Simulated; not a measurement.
A structure of Ni 3C slid on a slip plane (started ferromagnetic) off equilibrium:

```xyz
9
Lattice="2.4880 0.0000 0.0000 -1.2440 2.1547 0.0000 0.0000 0.5746 18.2833" Properties=species:S:1:pos:R:3 pbc="T T T"
Ni     0.0000     0.0000     0.0000
Ni     0.0000     1.4365     2.0315
Ni     0.0000     2.8730     4.0630
Ni     0.0000     0.0000     6.0944
Ni     0.0000     1.4365     8.1259
Ni     0.0000     2.8729    10.1574
Ni     0.0000     0.0000    12.1889
Ni     0.0000     1.4365    14.2204
Ni     0.0000     2.8730    16.2518
```
Starting moments (μB, in the order of the record's atoms Ni Ni Ni Ni Ni Ni Ni Ni Ni): 0.7 0.7 0.7 0.7 0.7 0.7 0.7 0.7 0.7.

These are PBE (plane waves to 420 eV, PAW) values and carry that method's errors. No spin–orbit coupling. Its k-point mesh 21×21×3, Fermi–Dirac width 0.05 eV.

### Question
What forces act on the atoms (eV/Å, in the order given)?

### Answer
| atom | Fx | Fy | Fz |
|---|---|---|---|
| Ni1 | 0.000 | -0.132 | 0.294 |
| Ni2 | 0.000 | 0.002 | 0.021 |
| Ni3 | 0.000 | -0.012 | -0.003 |
| Ni4 | 0.000 | -0.003 | -0.001 |
| Ni5 | 0.000 | 0.000 | 0.000 |
| Ni6 | 0.000 | 0.003 | 0.001 |
| Ni7 | 0.000 | 0.012 | 0.003 |
| Ni8 | 0.000 | -0.002 | -0.021 |
| Ni9 | 0.000 | 0.132 | -0.294 |
